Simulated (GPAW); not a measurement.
A self-consistent single point of fcc Al with alternate close-packed planes left empty (1 atom in the cell) with GPAW.

Method of the run: PBEsol, GPAW PAW datasets PBEsol (made by gpaw-setup) (plane waves; GPAW).

The change in words: 2 x 1 x 1 supercell, one Al atom taken out, nothing relaxed; kpts: 14 14 14 → 7 14 14. Reference geometry:
```
Al
1.0
    0.00000     2.03107     2.03107
    2.03107     0.00000     2.03107
    2.03107     2.03107     0.00000
Al
1
Direct
  0.00000   0.00000   0.00000
```

Reference input (self-consistent single point, DFT PBEsol, plane waves, GPAW PAW datasets PBEsol (made by gpaw-setup)): mode = pw; ecut = 600 eV; xc = PBEsol; kpts = 14 14 14; mesh shift (steps) = 0 0 0; occupations.name = methfessel-paxton; occupations.width = 0.1 eV; occupations.order = 0; nbands = -7; convergence.forces = 0.001 eV/Å; symmetry.symmorphic = false; symmetry.tolerance = 0.0005. This run's input differs from it in these lines:

```diff
@@ -5,6 +5,6 @@
 atoms = Atoms(['Al'],
-              cell=[[0.000000, 2.031075, 2.031075],
+              cell=[[0.000000, 4.062150, 4.062150],
                     [2.031075, 0.000000, 2.031075],
                     [2.031075, 2.031075, 0.000000]],
-              scaled_positions=[[0.000000, 0.000000, 0.000000]],
+              scaled_positions=[[0.500000, 0.000000, 0.000000]],
               pbc=True)
@@ -13,3 +13,3 @@
             xc='PBEsol',
-            kpts={'size': (14, 14, 14), 'gamma': True},
+            kpts={'size': (7, 14, 14), 'gamma': True},
             occupations={'name': 'methfessel-paxton', 'width': 0.1, 'order': 0},
```

The program printed (abridged):

```
     iter     time        total  log10-change:
                         energy   eigst   dens  force
iter:   1 --:--:--    -3.281793
iter:   2 --:--:--    -3.276449   -2.28  -0.79
iter:   3 --:--:--    -3.229513   -2.82  -0.82
iter:   4 --:--:--    -3.231027   -4.10  -1.43
iter:   5 --:--:--    -3.227259   -3.94  -1.49
iter:   6 --:--:--    -3.227164   -5.54  -2.39
iter:   7 --:--:--    -3.227169c  -5.63  -2.68
iter:   8 --:--:--    -3.227167c  -6.53  -2.82
iter:   9 --:--:--    -3.227167c  -8.43c -4.21c
iter:  10 --:--:--    -3.227166c  -7.73c -4.10c -24.03c
Converged after 10 iterations.

Dipole moment: (0.000000, -0.000000, -0.000000) |e|*Ang

Energy contributions relative to reference atoms: (reference = -6590.127727)

Kinetic:         -0.686749
Potential:       +0.839841
External:        +0.000000
XC:              -3.376269
Entropy (-ST):   -0.004274
Local:           -0.001853
SIC:             +0.000000
--------------------------
Free energy:     -3.229303
Extrapolated:    -3.227166

Showing only first 2 kpts
 Kpt  Band  Eigenvalues  Occupancy
  0     0     -6.47978    2.00000
  0     1      1.17046    2.00000
  0     2      4.08405    0.00000

  1     0     -6.11463    2.00000
  1     1      1.51284    1.56378
  1     2      4.43557    0.00000

Fermi level: 1.56789

No gap
No difference between direct/indirect transitions
Energy (eV): -3.227166

Forces in eV/Ang:
  0 Al    0.00000    0.00000    0.00000

Stress tensor:
     0.033612     0.007602     0.007602
     0.007602     0.033612    -0.007602
     0.007602    -0.007602     0.033612
Stress (GPa, Voigt): [ 5.3853  5.3853  5.3853 -1.218   1.218   1.218 ]
```

The run converged in 10 iterations. GPAW prints stress with tension positive. Against the reference run the free energy rises by 845 meV/atom. In so small a cell, the missing atom and its periodic images make up whole close-packed planes, so this is the cost of spacing the crystal out into separate layers, not the formation energy of a vacancy.

The starting cell has typed, rounded lattice constants, without a prior relaxation at this level. Its lattice was rescaled by up to half a per cent.

Cost on one core of a shared machine: roughly 90 s.
